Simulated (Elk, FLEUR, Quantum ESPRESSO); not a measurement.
**TmIn3 (Pm-3m, 4 atoms in the cell) computed with different codes at matched settings**

Self-consistent single point.

```
TmIn3
1.0
    4.58533     0.00000     0.00000
    0.00000     4.58533     0.00000
    0.00000     0.00000     4.58533
Tm In
1 3
Cartesian
  0.00000   0.00000   0.00000
  2.29266   0.00000   2.29266
  0.00000   2.29266   2.29266
  2.29266   2.29266   0.00000
```
Moments meant for the start (each program seeds them in its own way; μB, in the order of the atoms Tm In In In): 2.0 0.0 0.0 0.0.

All programs got the same cell, k-point mesh and kind of occupations, and each was started with a moment on Tm, though not of the same size (in Elk's words: spinpol = true; swidth = 0.00367493 Ha); potentials, basis and cutoffs are each program's usual ones.

| code | model | size of the net moment (μB/atom) | cutoff |
|---|---|---|---|
| Elk | PBEsol, all-electron FP-LAPW, Elk's shipped species files, APW+lo basis with extra local orbitals | 0.29 | rgkmax 8 |
| Quantum ESPRESSO | PBEsol, SSSP 1.1.2 efficiency (PBE) pseudopotentials | 0.00 | 55 Ry |
| FLEUR | PBEsol, all-electron FLAPW (FLEUR), scalar-relativistic valence | 0.29 | Kmax 3.8 1/bohr |

The net moments differ, which can mean other magnetic states; other values may part for that reason too.

The spread over the programs that give each value: size of the net moment within 0.29 μB/atom.

The starting cell comes from a database of computed structures (which also holds hypothetical and non-ambient phases and stackings), without a prior relaxation at this level. On Elk's run: Spin-orbit coupling is off. With one magnetic atom in the cell only a parallel order is possible. With U or open f shells several self-consistent states can exist. The f electrons are in the valence without U or exact exchange, which can misplace them near the Fermi level. Spin-orbit terms, which matter for f shells, are left out. Values depend on the basis (sphere radii, cutoffs, local orbitals), which need not be converged.

Q: Why do the programs differ, and what cannot be compared?

A: They ended in different magnetic states. Quantum ESPRESSO's run lost its starting moment and converged on a non-magnetic solution, while Elk and FLEUR kept about 1.2 μB on Tm. The spread of 0.29 μB/atom is thus a gap between two states, not a measure of how well the potentials or basis sets agree. Whether Quantum ESPRESSO also finds a magnetic solution from another start was not tested. The zero of total energies and Fermi levels follows the potentials and each program's conventions, so they are not compared here. Elk and FLEUR treat all electrons, but the usual bases taken here (sphere radii, linearisation, local orbitals, empty states) were not tested for convergence, so the values are no reference for the others. Site moments depend on each program's spheres or projections; the total moment of the cell does not.

Left out of this page: unnamed code (with a known weakness of the program).
